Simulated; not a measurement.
Subject: the formation energy of Mg3TeC (anti-perovskite, Pm-3m) from the elements. Reaction: C (graphite) + Te (P3₁21) + 3 Mg (hcp) → Mg3TeC (anti-perovskite). A negative value means that the right-hand side lies lower. The value is per atom of the solid.

Mg3TeC (anti-perovskite, Pm-3m), 5 atoms in the cell; this is a cell from a database of computed structures that this text hasn't matched to a measured one, k-point mesh 8×8×8 on the run's own vectors.
```xyz
5
Lattice="4.4309 0.0000 0.0000 0.0000 4.4309 0.0000 0.0000 0.0000 4.4309" Properties=species:S:1:pos:R:3 pbc="T T T"
Mg     2.2154     0.0000     2.2154
Mg     0.0000     2.2154     2.2154
Mg     2.2154     2.2154     0.0000
Te     0.0000     0.0000     0.0000
C      2.2154     2.2154     2.2154
```

C (graphite, P6₃/mmc), 4 atoms in the cell, k-point mesh 18×18×6 on the run's own vectors. Conventional cell: a = b = 2.465 Å, c = 6.742 Å, α = β = 90.00°, γ = 120.00°.

Te (P3₁21), 3 atoms in the cell; metallic (partly filled levels) with PBE, k-point mesh 12×12×6 on the run's own vectors. Conventional cell: a = b = 4.316 Å, c = 5.967 Å, α = β = 90.00°, γ = 120.00°.

Mg (hcp, P6₃/mmc), 2 atoms in the cell, k-point mesh 24×24×12 on the run's own vectors. Conventional cell: a = 3.1370 Å, b = 3.1370 Å, c = 5.1011 Å, α = 90.00°, β = 90.00°, γ = 120.00°.

All numbers come from an electronic-structure code, plane waves with PAW, the program's default PAW set, cutoff 420 eV, 500 eV for r2SCAN. The structures are at rest with PBE+D3(BJ); other levels are single points on them. HSE06 runs on coarser k-point meshes, mended by the PBE difference between the two meshes. Some cells are metallic or hold partly filled levels, where a hybrid on a coarse mesh is less sure. Neutral cells; Fermi-Dirac smearing of at most 0.10 eV in the solids, energies taken to zero width. The lattices are those relaxed with PBE+D3(BJ), so at other levels the solids can be strained, which adds to the spread. A dispersion term (D3(BJ), or D4 for r2SCAN) was computed beside these levels and is taken off wherever the name lacks it. No zero-point or thermal terms. Cells are local rest points, mostly with their start's symmetry. The runs are scalar-relativistic, without spin-orbit coupling. The state moves with the level: Te (P3₁21) is free of partly filled levels with HSE06 but metallic or partly filled with PBE.

Problem. Predict the value from PBE+D3(BJ).

Solution. -0.30 eV/atom, for C (graphite) + Te (P3₁21) + 3 Mg (hcp) → Mg3TeC (anti-perovskite).

Problem. What do the other levels give, and how wide is the spread?

Solution. 
```
Method  value (eV/atom)  less PBE+D3(BJ)
------  ---------------  ---------------
PBE               -0.24             0.06
r2SCAN            -0.35            -0.05
HSE06             -0.32            -0.02
```

The levels span 0.11 eV/atom, from r2SCAN (-0.35) to PBE (-0.24).
